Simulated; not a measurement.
Surface energy of the (11-22) surface of hcp Sc in its 1x1 cell, outermost plane spacing 1.40 Å in the ideal cut, worked from total energies, which count from the potentials' own zero.

All values below come from PBE (plane waves to 420 eV, PAW).

Set-up: 16 atoms, 9.8 Å thick at the start (thin: gaps and levels are the slab's own); mesh 7x6x1; 0.1 eV smearing; dipole correction on; all atoms relaxed; held to the start's symmetry, so lower structures may exist; no spin, no spin-orbit, no U.

```json
[
 {"quantity": "slab, Sc16", "value": "-34167.0713 eV"},
 {"quantity": "bulk cell, Sc2, on the slab's in-plane mesh", "value": "-4271.6209 eV"},
 {"quantity": "area of one face", "value": "35.307 Å²"}
]
```

Problem. What surface energy follows, as the mean over the slab's two faces?

Solution. the slab holds N = 8 bulk cells, so E(slab) − N·E(bulk) = 5.896 eV. Divided by 2A = 70.61 Å² this is 83.5 meV/Å², and with 1 eV/Å² = 16.02 J/m², γ = 1.34 J/m².
